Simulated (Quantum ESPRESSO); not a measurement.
Worked example: self-consistent single point of Zr2Ga (Fmm2, 6 atoms in the cell) in Quantum ESPRESSO.

Method of the run: PBEsol, GBRV 1.5 ultrasoft (PBESOL) pseudopotentials (plane waves; Quantum ESPRESSO).

```
Zr2Ga
1.0
    2.72813     0.00000     4.70643
    2.72813     4.70643     0.00000
    0.00000     4.70643     4.70643
Zr Ga
4 2
Direct
  0.65917   0.34083   0.15917
  0.34614   0.65386   0.84614
  0.15386   0.84614   0.34614
  0.84614   0.15386   0.65386
  0.25000   0.25000   0.75000
  0.75000   0.75000   0.25000
```

Reference input (self-consistent single point, DFT, PBEsol, plane waves, GBRV 1.5 ultrasoft (PBESOL) pseudopotentials): ecutwfc = 50 Ry; ecutrho = 400 Ry; occupations = smearing; smearing = gauss; degauss = 0.0073499 Ry; potentials = {Zr: zr_pbesol_v1.uspp.F.UPF, Ga: ga_pbesol_v1.4.uspp.F.UPF}; K_POINTS = automatic 4 4 4 0 0 0; conv_thr = 1e-10 Ry; mixing_beta = 0.5. This run's input differs from it in these lines:

```diff
@@ -18,4 +18,4 @@
   occupations = 'smearing'
-  smearing = 'gauss'
-  degauss = 0.0073499
+  smearing = 'fd'
+  degauss = 0.073499
 /
@@ -36,3 +36,3 @@
 K_POINTS automatic
-4 4 4  0 0 0
+7 7 7  0 0 0
```

Output, abridged:

```
     Self-consistent Calculation

     iteration #  1     ecut=    50.00 Ry     beta= 0.50

     negative rho (up, down):  2.451E-01 0.000E+00

     total energy              =   -1226.16660903 Ry
     estimated scf accuracy    <       3.04009664 Ry

     iteration #  2     ecut=    50.00 Ry     beta= 0.50

     negative rho (up, down):  2.452E-01 0.000E+00

     total energy              =   -1227.22621941 Ry
     estimated scf accuracy    <       0.82171097 Ry

     iteration #  3     ecut=    50.00 Ry     beta= 0.50

     negative rho (up, down):  2.458E-01 0.000E+00

     total energy              =   -1227.36315047 Ry
     estimated scf accuracy    <       0.03525150 Ry

   [... 8 blocks of this kind left out ...]

     iteration # 12     ecut=    50.00 Ry     beta= 0.50

     negative rho (up, down):  2.455E-01 0.000E+00

     total energy              =   -1227.36975112 Ry
     estimated scf accuracy    <          7.4E-10 Ry

     iteration # 13     ecut=    50.00 Ry     beta= 0.50

     negative rho (up, down):  2.455E-01 0.000E+00
     End of self-consistent calculation

     the Fermi energy is    14.2772 ev

!    total energy              =   -1227.36975112 Ry
     estimated scf accuracy    <          7.2E-11 Ry
     smearing contrib. (-TS)   =      -1.13331696 Ry
     internal energy E=F+TS    =   -1226.23643416 Ry

     convergence has been achieved in  13 iterations

     negative rho (up, down):  2.455E-01 0.000E+00

     Forces acting on atoms (cartesian axes, Ry/au):

     atom    1 type  1   force =     0.00000000    0.00000000    0.00930645
     atom    2 type  1   force =     0.00000000    0.00000000   -0.01461528
     atom    3 type  1   force =     0.00000000   -0.02165327    0.00161992
     atom    4 type  1   force =     0.00000000    0.02165327    0.00161992
     atom    5 type  2   force =     0.00000000    0.00000000    0.00103450
   [... lines left out ...]
     Total force =     0.035289     Total SCF correction =     0.000013
   [... lines left out ...]

     negative rho (up, down):  2.455E-01 0.000E+00
          total   stress  (Ry/bohr**3)                   (kbar)     P=       58.55
   0.00034968   0.00000000  -0.00000000           51.44        0.00       -0.00
   0.00000000   0.00044521  -0.00000000            0.00       65.49       -0.00
   0.00000000  -0.00000000   0.00039912            0.00       -0.00       58.71

   JOB DONE.
```

The run converged in 13 iterations. Against the reference run the free energy drops by 1.44 eV/atom, the pressure goes from -2.44 to 5.85 GPa and the largest force goes from 0.246 to 0.558 eV/Å. The drop in free energy comes from the entropy term (-TS) of the very wide Fermi–Dirac smearing, and is no gain in stability. Both runs kept the default 52 bands for 86 electrons. At so wide a smearing, states above these would probably be partly filled too, so the energy, pressure and forces of this run should be checked with more bands (nbnd).

The starting cell comes from a database of computed structures (which also holds hypothetical and non-ambient phases and stackings), without a prior relaxation at this level. Its lattice was rescaled by up to half a per cent. One atom was moved a little off its site on purpose, which lowers the symmetry to Fmm2; the undisturbed crystal is tetragonal. The pressure of about 6 GPa holds for this very wide smearing and doesn't show how far the cell is from its cold equilibrium volume: with narrow smearing, the reference run's pressure is negative.

Cost on one core of a shared machine: roughly 10 min.
